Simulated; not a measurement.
Cell and atoms of liquid or glassy (it is in mid-quench) Hf24O24: The frame is taken from the quench, at a set temperature of 1885 K (mean kinetic temperature of the ramp that ends there 2052 K), run with the CHGNet potential and a short-range wall. O atoms were pushed apart under 1.9 Å during the dynamics, to hinder bonds among them. The volume is set by the preparation, not predicted. It is a model cell: composition and starting density were chosen by hand, and all elements were melted together. Formal charges leave 48 electrons over. Levels lie close to the Fermi energy in this frame, and no moments were tried. The stretch lasted under a few ps.

```
HfO
1.0
    8.82014     0.00000     0.00000
    0.00000     8.82014     0.00000
    0.00000     0.00000     8.82014
Hf O
24 24
Cartesian
  1.25112   3.31316   2.01888
  8.25591   3.07823   8.19875
  6.20780   2.36908   5.15994
  6.78707   7.65433   0.22483
  1.12937   6.13125   7.81337
  8.16813   8.46766   3.62717
  7.85032   5.02441   2.11836
  2.24590   0.04989   6.24479
  0.67124   0.60855   0.48994
  4.03096   6.24900   7.68916
  5.23376   0.15149   5.75177
  5.15727   7.20629   3.37447
  3.78482   0.55138   0.11807
  0.40188   2.83560   4.95275
  7.88352   0.41905   7.01660
  5.56668   3.22037   7.86559
  2.98495   2.77506   8.71018
  3.31028   2.45670   5.20494
  7.12899   5.75601   5.70751
  6.63934   1.92140   2.09123
  4.48753   4.26616   2.34735
  2.23328   6.30409   2.03851
  1.99732   5.96022   4.65296
  3.05250   0.39743   3.01315
  7.18534   6.41890   3.84029
  5.04822   8.17719   7.69583
  6.36706   3.80468   0.91060
  4.28089   4.69244   0.29539
  1.10378   3.66111   7.46980
  1.22975   7.29180   3.44806
  7.84302   0.17896   1.64671
  6.50365   0.65958   4.08009
  6.14354   6.24583   1.60264
  0.69684   4.54360   3.56025
  6.47341   3.65105   3.57918
  8.54601   2.27653   2.71992
  2.71060   5.47628   6.39806
  5.61181   4.84421   6.69871
  8.03930   5.78103   7.69577
  6.22289   1.35281   7.00218
  0.07180   0.71462   5.09941
  5.18271   6.94056   5.33660
  5.26941   8.67446   1.94219
  0.42672   6.11852   1.21235
  1.89059   2.01216   3.79687
  1.57485   8.25567   8.10871
  3.37148   4.38090   4.04065
  0.42008   6.84824   5.67610
```

Method: PBE, scalar-relativistic without spin-orbit coupling (plane waves to 420 eV, PAW). Sampling: one k-point at (1/4, 1/4, 1/4); Fermi-Dirac width 0.1 eV; no spin polarisation. One k-point is coarse where levels lie close to the Fermi energy, as here: forces can move by some tenths of an eV/Å on a denser mesh.

**Question.** What static pressure (without the ions' kinetic part) does the frame have on this sampling and cutoff?

**Answer.** 10.31 GPa

**Question.** Give the DFT forces beside those of the CHGNet potential, and the mean absolute difference of the components.

**Answer.** 
```json
[
 {"atom": "Hf1", "Fx": "2.75", "Fy": "-2.37", "Fz": "-0.27", "Fx CHGNet": "1.72", "Fy CHGNet": "-0.82", "Fz CHGNet": "-0.59"},
 {"atom": "Hf2", "Fx": "2.11", "Fy": "1.50", "Fz": "0.55", "Fx CHGNet": "0.18", "Fy CHGNet": "0.40", "Fz CHGNet": "0.17"},
 {"atom": "Hf3", "Fx": "2.42", "Fy": "6.24", "Fz": "-2.31", "Fx CHGNet": "0.38", "Fy CHGNet": "2.97", "Fz CHGNet": "-0.84"},
 {"atom": "Hf4", "Fx": "-0.92", "Fy": "0.06", "Fz": "0.88", "Fx CHGNet": "-0.94", "Fy CHGNet": "-0.21", "Fz CHGNet": "0.97"},
 {"atom": "Hf5", "Fx": "-0.78", "Fy": "-0.29", "Fz": "-0.64", "Fx CHGNet": "-0.62", "Fy CHGNet": "-0.51", "Fz CHGNet": "-0.41"},
 {"atom": "Hf6", "Fx": "1.87", "Fy": "-2.70", "Fz": "0.25", "Fx CHGNet": "1.59", "Fy CHGNet": "-2.00", "Fz CHGNet": "0.05"},
 {"atom": "Hf7", "Fx": "-3.36", "Fy": "0.31", "Fz": "0.69", "Fx CHGNet": "-2.18", "Fy CHGNet": "-0.13", "Fz CHGNet": "0.89"},
 {"atom": "Hf8", "Fx": "-1.97", "Fy": "0.64", "Fz": "-0.38", "Fx CHGNet": "-0.91", "Fy CHGNet": "0.52", "Fz CHGNet": "-0.33"},
 {"atom": "Hf9", "Fx": "-0.60", "Fy": "0.91", "Fz": "1.98", "Fx CHGNet": "-0.06", "Fy CHGNet": "1.17", "Fz CHGNet": "1.66"},
 {"atom": "Hf10", "Fx": "2.07", "Fy": "-1.02", "Fz": "-0.09", "Fx CHGNet": "1.67", "Fy CHGNet": "-0.49", "Fz CHGNet": "-0.48"},
 {"atom": "Hf11", "Fx": "-4.60", "Fy": "-4.93", "Fz": "1.09", "Fx CHGNet": "-2.63", "Fy CHGNet": "-2.15", "Fz CHGNet": "-0.26"},
 {"atom": "Hf12", "Fx": "-0.66", "Fy": "-1.86", "Fz": "-2.24", "Fx CHGNet": "0.14", "Fy CHGNet": "-0.60", "Fz CHGNet": "-1.94"},
 {"atom": "Hf13", "Fx": "1.91", "Fy": "-5.59", "Fz": "0.93", "Fx CHGNet": "1.70", "Fy CHGNet": "-3.38", "Fz CHGNet": "1.20"},
 {"atom": "Hf14", "Fx": "-0.90", "Fy": "-0.71", "Fz": "1.39", "Fx CHGNet": "-0.48", "Fy CHGNet": "0.03", "Fz CHGNet": "0.99"},
 {"atom": "Hf15", "Fx": "3.21", "Fy": "-0.26", "Fz": "-2.09", "Fx CHGNet": "2.84", "Fy CHGNet": "-0.88", "Fz CHGNet": "-0.61"},
 {"atom": "Hf16", "Fx": "-2.08", "Fy": "-0.51", "Fz": "0.96", "Fx CHGNet": "-0.65", "Fy CHGNet": "-0.32", "Fz CHGNet": "0.55"},
 {"atom": "Hf17", "Fx": "-3.70", "Fy": "6.21", "Fz": "-1.42", "Fx CHGNet": "-2.84", "Fy CHGNet": "3.48", "Fz CHGNet": "-1.08"},
 {"atom": "Hf18", "Fx": "0.93", "Fy": "2.30", "Fz": "1.28", "Fx CHGNet": "0.63", "Fy CHGNet": "0.90", "Fz CHGNet": "0.43"},
 {"atom": "Hf19", "Fx": "0.46", "Fy": "0.67", "Fz": "2.87", "Fx CHGNet": "0.36", "Fy CHGNet": "0.57", "Fz CHGNet": "1.81"},
 {"atom": "Hf20", "Fx": "-1.72", "Fy": "-0.44", "Fz": "-0.94", "Fx CHGNet": "-1.06", "Fy CHGNet": "0.05", "Fz CHGNet": "-0.90"},
 {"atom": "Hf21", "Fx": "0.74", "Fy": "-0.51", "Fz": "-0.36", "Fx CHGNet": "0.72", "Fy CHGNet": "-0.49", "Fz CHGNet": "0.02"},
 {"atom": "Hf22", "Fx": "3.49", "Fy": "0.74", "Fz": "-4.54", "Fx CHGNet": "1.41", "Fy CHGNet": "0.53", "Fz CHGNet": "-1.95"},
 {"atom": "Hf23", "Fx": "1.10", "Fy": "-1.72", "Fz": "1.79", "Fx CHGNet": "0.24", "Fy CHGNet": "-1.38", "Fz CHGNet": "0.31"},
 {"atom": "Hf24", "Fx": "-0.11", "Fy": "0.50", "Fz": "-0.17", "Fx CHGNet": "-0.06", "Fy CHGNet": "0.36", "Fz CHGNet": "-0.22"},
 {"atom": "O25", "Fx": "1.59", "Fy": "1.15", "Fz": "-1.39", "Fx CHGNet": "1.13", "Fy CHGNet": "0.43", "Fz CHGNet": "-1.12"},
 {"atom": "O26", "Fx": "1.07", "Fy": "-2.34", "Fz": "2.11", "Fx CHGNet": "-0.14", "Fy CHGNet": "-1.16", "Fz CHGNet": "1.60"},
 {"atom": "O27", "Fx": "2.65", "Fy": "-1.19", "Fz": "1.17", "Fx CHGNet": "1.95", "Fy CHGNet": "-0.78", "Fz CHGNet": "1.02"},
 {"atom": "O28", "Fx": "-0.90", "Fy": "0.62", "Fz": "-1.48", "Fx CHGNet": "-1.08", "Fy CHGNet": "-0.01", "Fz CHGNet": "-1.29"},
 {"atom": "O29", "Fx": "1.36", "Fy": "1.24", "Fz": "-0.83", "Fx CHGNet": "1.62", "Fy CHGNet": "0.90", "Fz CHGNet": "-0.28"},
 {"atom": "O30", "Fx": "-2.13", "Fy": "3.39", "Fz": "-1.36", "Fx CHGNet": "-1.29", "Fy CHGNet": "2.78", "Fz CHGNet": "-1.28"},
 {"atom": "O31", "Fx": "-0.69", "Fy": "-2.03", "Fz": "0.84", "Fx CHGNet": "-0.52", "Fy CHGNet": "-1.12", "Fz CHGNet": "0.37"},
 {"atom": "O32", "Fx": "-0.14", "Fy": "0.19", "Fz": "-0.66", "Fx CHGNet": "-0.25", "Fy CHGNet": "-0.08", "Fz CHGNet": "-1.03"},
 {"atom": "O33", "Fx": "0.95", "Fy": "-0.23", "Fz": "-0.47", "Fx CHGNet": "0.49", "Fy CHGNet": "0.02", "Fz CHGNet": "-0.11"},
 {"atom": "O34", "Fx": "-0.86", "Fy": "1.38", "Fz": "0.70", "Fx CHGNet": "-0.70", "Fy CHGNet": "0.56", "Fz CHGNet": "0.78"},
 {"atom": "O35", "Fx": "-0.56", "Fy": "1.06", "Fz": "-1.71", "Fx CHGNet": "-0.48", "Fy CHGNet": "0.59", "Fz CHGNet": "-1.57"},
 {"atom": "O36", "Fx": "-1.48", "Fy": "-1.07", "Fz": "1.84", "Fx CHGNet": "-0.84", "Fy CHGNet": "-0.65", "Fz CHGNet": "1.15"},
 {"atom": "O37", "Fx": "0.45", "Fy": "-0.06", "Fz": "2.47", "Fx CHGNet": "0.67", "Fy CHGNet": "0.07", "Fz CHGNet": "1.91"},
 {"atom": "O38", "Fx": "-0.66", "Fy": "0.56", "Fz": "-0.11", "Fx CHGNet": "-0.74", "Fy CHGNet": "0.91", "Fz CHGNet": "0.05"},
 {"atom": "O39", "Fx": "-2.68", "Fy": "-0.18", "Fz": "0.48", "Fx CHGNet": "-1.56", "Fy CHGNet": "-0.10", "Fz CHGNet": "0.03"},
 {"atom": "O40", "Fx": "-0.57", "Fy": "1.98", "Fz": "0.95", "Fx CHGNet": "-0.90", "Fy CHGNet": "2.16", "Fz CHGNet": "1.17"},
 {"atom": "O41", "Fx": "1.44", "Fy": "-0.01", "Fz": "1.25", "Fx CHGNet": "1.06", "Fy CHGNet": "0.18", "Fz CHGNet": "0.72"},
 {"atom": "O42", "Fx": "0.40", "Fy": "-0.90", "Fz": "0.59", "Fx CHGNet": "0.26", "Fy CHGNet": "-0.96", "Fz CHGNet": "1.20"},
 {"atom": "O43", "Fx": "-0.55", "Fy": "1.80", "Fz": "-1.16", "Fx CHGNet": "-0.78", "Fy CHGNet": "1.13", "Fz CHGNet": "-1.46"},
 {"atom": "O44", "Fx": "-1.30", "Fy": "0.63", "Fz": "-1.33", "Fx CHGNet": "-0.35", "Fy CHGNet": "0.09", "Fz CHGNet": "-1.02"},
 {"atom": "O45", "Fx": "0.48", "Fy": "-0.14", "Fz": "-1.59", "Fx CHGNet": "0.53", "Fy CHGNet": "0.05", "Fz CHGNet": "-0.85"},
 {"atom": "O46", "Fx": "0.69", "Fy": "-1.87", "Fz": "-1.62", "Fx CHGNet": "0.75", "Fy CHGNet": "-1.55", "Fz CHGNet": "-1.18"},
 {"atom": "O47", "Fx": "0.12", "Fy": "-0.65", "Fz": "0.23", "Fx CHGNet": "0.38", "Fy CHGNet": "-0.36", "Fz CHGNet": "0.49"},
 {"atom": "O48", "Fx": "-0.33", "Fy": "-0.47", "Fz": "1.88", "Fx CHGNet": "-0.35", "Fy CHGNet": "-0.74", "Fz CHGNet": "1.25"}
]
```
(forces in eV/Å)
Mean absolute difference 0.580 eV/Å against an r.m.s. DFT component of 1.79 eV/Å.
